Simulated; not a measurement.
These are PBE (plane waves to 420 eV, PAW) values and carry that method's errors.

Host crystal: rock-salt TiC, a metal or without a clear band gap (PBE).

Plane-averaged electrostatic potential energy along the normal, in eV from the Fermi level, for Au on the 1x1 (100) surface of rock-salt TiC (cut with top plane C + Ti), one in a 2x2 cell, started at the site 'top C':

(z (Å), V (eV)): (5.10, 4.42); (5.38, 4.42); (5.67, 4.42); (5.95, 4.42); (6.23, 4.41); (6.52, 4.41); (6.80, 4.39); (7.08, 4.35); (7.37, 4.27); (7.65, 4.10); (7.93, 3.74); (8.22, 2.98); (8.50, 1.34); (8.78, -2.60); (9.07, -9.88); (9.35, -15.98); (9.63, -16.16); (9.92, -11.12); (10.20, -5.20); (10.48, -1.33); (10.77, -1.43); (11.05, -5.97); (11.33, -13.06); (11.62, -17.45); (11.90, -15.42); (12.18, -8.88); (12.47, -3.01); (12.75, -0.80); (13.03, -3.09); (13.32, -8.91); (13.60, -15.40); (13.88, -17.50); (14.17, -13.14); (14.45, -5.99); (14.73, -1.48); (15.02, -1.46); (15.30, -5.38); (15.58, -11.33); (15.87, -16.36); (16.15, -16.16); (16.43, -10.11); (16.72, -2.97); (17.00, 0.67); (17.28, 1.47); (17.57, 0.84); (17.85, 0.21); (18.13, 0.07); (18.42, 0.50); (18.70, 1.58); (18.98, 2.88); (19.27, 3.52); (19.55, 3.77); (19.83, 3.89); (20.12, 3.95); (20.40, 3.97); (20.68, 3.99); (20.97, 4.00); (21.25, 4.00); (21.53, 4.00); (21.82, 4.00); (22.10, 4.00); (22.38, 4.00)

Set-up: 33 atoms, 6.6 Å thick at the start under the adsorbate (thin: gaps and levels are the slab's own); mesh 5x5x1; 0.1 eV smearing; dipole correction on; 16 atoms held, the rest relaxed; symmetry of the start imposed; no spin, no spin-orbit, no U, no dispersion correction. At the end it is bonded to C + 4 Ti. In PBE it is, or lies within 0.03 eV of, the lowest of the starts that converged.

Problem. The surface cell has an area of 37.55 Å². What dipole along the normal does the step between the two vacuum levels imply?

Solution. the top vacuum level lies 0.42 eV below the bottom one; p = −ε₀ A ΔV (ε₀ = 0.005526 e/(V·Å)) gives 0.09 e·Å a cell.
